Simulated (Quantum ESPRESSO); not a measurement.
## Worked example: self-consistent single point of a sheet of TiSe₂ (3 atoms in the cell) in Quantum ESPRESSO

Method: PBE, GBRV 1.5 ultrasoft (PBE) pseudopotentials (plane waves; Quantum ESPRESSO 7.5).

Input as run:

```fortran
&control
   calculation = 'scf'
   prefix = 'tise2'
   outdir = './tmp/'
   pseudo_dir = './'
   verbosity = 'high'
   tprnfor = .true.
   tstress = .true.
/
&system
   ibrav = 0
   nat = 3
   ntyp = 2
   ecutwfc = 50
   ecutrho = 400
   occupations = 'smearing'
   smearing = 'gaussian'
   degauss = 0.0036749
/
&electrons
   conv_thr = 1.0d-10
   mixing_beta = 0.4
/
ATOMIC_SPECIES
Ti    47.8670  ti_pbe_v1.4.uspp.F.UPF
Se    78.9710  se_pbe_v1.uspp.F.UPF
ATOMIC_POSITIONS crystal
Ti    0.0187840000    0.0023940000    0.4971430000
Se    0.3435160000    0.6496190000    0.5873420000
Se    0.6377010000    0.3479880000    0.4155150000
K_POINTS automatic
6 6 1  0 0 0
CELL_PARAMETERS angstrom
   3.6160170000     0.0000000000     0.0000000000
  -1.8080090000     3.1315630000     0.0000000000
   0.0000000000     0.0000000000    16.9400230000
```

The program printed (abridged):

```
     G-vector sticks info
     --------------------
     sticks:   dense  smooth     PW     G-vecs:    dense   smooth      PW
     Sum        1285     649    199               174875    62005    9973

     bravais-lattice index     =            0
     lattice parameter (alat)  =       6.8333  a.u.
     unit-cell volume          =    1294.5005 (a.u.)^3
     number of atoms/cell      =            3
     number of atomic types    =            2
     number of electrons       =        24.00
     number of Kohn-Sham states=           16
     kinetic-energy cutoff     =      50.0000  Ry
     charge density cutoff     =     400.0000  Ry
     scf convergence threshold =      1.0E-10
     mixing beta               =       0.4000
     number of iterations used =            8  plain     mixing
     Exchange-correlation= SLA  PW   PBE  PBE
                           (   1   4   3   4   0   0   0)

     crystal axes: (cart. coord. in units of alat)
               a(1) = (   1.000000   0.000000   0.000000 )
               a(2) = (  -0.500000   0.866026   0.000000 )
               a(3) = (   0.000000   0.000000   4.684719 )

     reciprocal axes: (cart. coord. in units 2 pi/alat)
               b(1) = (  1.000000  0.577350 -0.000000 )
               b(2) = (  0.000000  1.154700  0.000000 )
               b(3) = (  0.000000 -0.000000  0.213460 )

     ./ti_pbe_v1.4.uspp.F.UPF
     Pseudo is Ultrasoft + core correction, Zval = 12.0
     Using radial grid of  851 points,  6 beta functions with:
     Q(r) pseudized with  6 coefficients,  rinner =    1.000   1.000   1.000
                                                       1.000   1.000

     ./se_pbe_v1.uspp.F.UPF
     Pseudo is Ultrasoft + core correction, Zval =  6.0
     Using radial grid of  877 points,  6 beta functions with:
     Q(r) pseudized with  8 coefficients,  rinner =    1.300   1.300   1.300
                                                       1.300   1.300

     atomic species   valence    mass     pseudopotential
     Ti               12.00    47.86700     Ti( 1.00)
     Se                6.00    78.97100     Se( 1.00)

     No symmetry found

   Cartesian axes

     site n.     atom                  positions (alat units)
         1        Ti     tau(   1) = (   0.0175870   0.0020733   2.3289752  )
         2        Se     tau(   2) = (   0.0187064   0.5625866   2.7515321  )
         3        Se     tau(   3) = (   0.4637070   0.3013665   1.9465710  )

   Crystallographic axes

     site n.     atom                  positions (cryst. coord.)
         1        Ti     tau(   1) = (  0.0187840  0.0023940  0.4971430  )
         2        Se     tau(   2) = (  0.3435160  0.6496190  0.5873420  )
         3        Se     tau(   3) = (  0.6377010  0.3479880  0.4155150  )

     number of k points=    20  Gaussian smearing, width (Ry)=  0.0037
                       cart. coord. in units 2pi/alat
        k(    1) = (   0.0000000   0.0000000   0.0000000), wk =   0.0555556
        k(    2) = (   0.0000000   0.1924501   0.0000000), wk =   0.1111111
        k(    3) = (   0.0000000   0.3849001   0.0000000), wk =   0.1111111
   [... 17 lines left out ...]

     Dense  grid:   174875 G-vectors     FFT dimensions: (  45,  45, 216)

     Smooth grid:    62005 G-vectors     FFT dimensions: (  32,  32, 150)

     Initial potential from superposition of free atoms

     starting charge      22.9998, renormalised to      24.0000

     negative rho (up, down):  1.380E-03 0.000E+00

     Self-consistent Calculation

     iteration #  1     ecut=    50.00 Ry     beta= 0.40
     Davidson diagonalization with overlap

---- Real-time Memory Report at c_bands before calling an iterative solver
           593 MiB given to the printing process from OS
           117 MiB allocation reported by mallinfo(arena+hblkhd)
------------------
     ethr =  1.00E-02,  avg # of iterations =  2.0

     Threshold (ethr) on eigenvalues was too large:
     Diagonalizing with lowered threshold

     Davidson diagonalization with overlap

---- Real-time Memory Report at c_bands before calling an iterative solver
           642 MiB given to the printing process from OS
           131 MiB allocation reported by mallinfo(arena+hblkhd)
------------------
     ethr =  6.71E-04,  avg # of iterations =  1.2

     negative rho (up, down):  1.222E-03 0.000E+00

     total energy              =    -206.64954864 Ry
     estimated scf accuracy    <       0.19868921 Ry

     iteration #  2     ecut=    50.00 Ry     beta= 0.40
     Davidson diagonalization with overlap

---- Real-time Memory Report at c_bands before calling an iterative solver
           654 MiB given to the printing process from OS
           143 MiB allocation reported by mallinfo(arena+hblkhd)
------------------
     ethr =  8.28E-04,  avg # of iterations =  2.0

     negative rho (up, down):  1.243E-03 0.000E+00

     total energy              =    -206.66531238 Ry
     estimated scf accuracy    <       0.07642941 Ry

     iteration #  3     ecut=    50.00 Ry     beta= 0.40
     Davidson diagonalization with overlap

---- Real-time Memory Report at c_bands before calling an iterative solver
           655 MiB given to the printing process from OS
           144 MiB allocation reported by mallinfo(arena+hblkhd)
------------------
     ethr =  3.18E-04,  avg # of iterations =  2.9

     negative rho (up, down):  1.119E-03 0.000E+00

     total energy              =    -206.67423220 Ry
     estimated scf accuracy    <       0.11923122 Ry

   [... 10 blocks of this kind left out ...]

     iteration # 14     ecut=    50.00 Ry     beta= 0.40
     Davidson diagonalization with overlap

---- Real-time Memory Report at c_bands before calling an iterative solver
           668 MiB given to the printing process from OS
           158 MiB allocation reported by mallinfo(arena+hblkhd)
------------------
     ethr =  9.97E-13,  avg # of iterations =  5.8

     negative rho (up, down):  9.178E-04 0.000E+00

     total energy              =    -206.68742139 Ry
     estimated scf accuracy    <          1.2E-10 Ry

     iteration # 15     ecut=    50.00 Ry     beta= 0.40
     Davidson diagonalization with overlap

---- Real-time Memory Report at c_bands before calling an iterative solver
           668 MiB given to the printing process from OS
           158 MiB allocation reported by mallinfo(arena+hblkhd)
------------------
     ethr =  4.88E-13,  avg # of iterations =  2.0

     negative rho (up, down):  9.179E-04 0.000E+00

     End of self-consistent calculation

          k = 0.0000 0.0000 0.0000 (  7783 PWs)   bands (ev):

   -58.6046 -34.8503 -34.8271 -34.8121 -14.5654 -13.3928  -5.2738  -3.6106
    -3.4038  -2.0065  -0.9434  -0.8797  -0.3824  -0.2086   0.1382   2.3922

     occupation numbers
     1.0000   1.0000   1.0000   1.0000   1.0000   1.0000   1.0000   1.0000
     1.0000   1.0000   0.9931   0.7455   0.0000   0.0000   0.0000   0.0000

          k = 0.0000 0.1925 0.0000 (  7723 PWs)   bands (ev):

   -58.6032 -34.8470 -34.8385 -34.8230 -14.3044 -13.3040  -4.9510  -4.1894
    -3.3837  -2.6086  -1.6950  -1.4791  -0.5047   0.3860   0.5460   1.7294

     occupation numbers
     1.0000   1.0000   1.0000   1.0000   1.0000   1.0000   1.0000   1.0000
     1.0000   1.0000   1.0000   1.0000   0.0000   0.0000   0.0000   0.0000

   [... 18 blocks of this kind left out ...]

     the Fermi energy is    -0.8564 ev

!    total energy              =    -206.68742139 Ry
     estimated scf accuracy    <          3.2E-12 Ry
     smearing contrib. (-TS)   =      -0.00009716 Ry
     internal energy E=F+TS    =    -206.68732423 Ry

     The total energy is F=E-TS. E is the sum of the following terms:
     one-electron contribution =    -608.98237621 Ry
     hartree contribution      =     305.01048546 Ry
     xc contribution           =     -77.46591200 Ry
     ewald contribution        =     174.75047852 Ry

     convergence has been achieved in  15 iterations

     negative rho (up, down):  9.179E-04 0.000E+00

     Forces acting on atoms (cartesian axes, Ry/au):

     atom    1 type  1   force =    -0.01084819   -0.00447137    0.04099902
     atom    2 type  2   force =    -0.02027061    0.00994841    0.00949828
     atom    3 type  2   force =     0.03111880   -0.00547704   -0.05049729

     Total force =     0.077247     Total SCF correction =     0.000007

     negative rho (up, down):  9.179E-04 0.000E+00
          total   stress  (Ry/bohr**3)                   (kbar)     P=        8.26
   0.00000820   0.00004852  -0.00010800            1.21        7.14      -15.89
   0.00004852   0.00003729   0.00003325            7.14        5.49        4.89
  -0.00010800   0.00003325   0.00012297          -15.89        4.89       18.09

   JOB DONE.
```

The run converged in 15 iterations.

The starting cell was generated: these elements placed on a structure prototype, without a prior relaxation; it need not be a known phase or ordering of this composition. Its atoms were displaced at random. Spin polarisation is off, so a magnetic state, if there is one, cannot be reached. Forces in this geometry exceed 1 eV/Å.

Cost on one core of a shared machine: roughly 2 min.
